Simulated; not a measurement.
Band offset of GaP/GaP0.625As0.375 (0001) on GaP by the potential line-up, from a (0001) superlattice of 6 layers of GaP and 6 of GaP0.625As0.375 (both in the wurtzite type), in-plane lattice that of GaP; the cell holds Ga48P39As9 (GaP held in this type, which need not be the stable form; the alloy is one fixed pattern in a 16-atom cell, repeated, and so ordered). Offsets are the edge of GaP0.625As0.375 less that of GaP.

Levels used, each named beside its values: PBE (plane waves to 420 eV, PAW); HSE06 (plane waves to 420 eV, PAW). Geometries and values that name no level are of the first. Scalar-relativistic, without spin–orbit coupling; PBE gaps are too small against experiment. Its k-point mesh 5×5×1, Fermi–Dirac width 0.01 eV. HSE06 ran on meshes of its own (6×6×3, 3×3×3); its edges and gaps are taken over the mesh and over extra points off it, mostly where PBE has its edges.

```tsv
quantity (eV)	GaP	GaP0.625As0.375
valence edge over the bulk's mean potential (HSE06)	3.036	2.658
conduction edge over the same (HSE06)	5.113	4.380
```

In the superlattice the mean electrostatic potential energy in GaP0.625As0.375 lies +0.669 eV against that in GaP (PBE).

Work out the offsets.

Valence: 2.658 − (3.036) + (+0.669) = +0.291 eV. Conduction: 4.380 − (5.113) + (+0.669) = -0.064 eV.
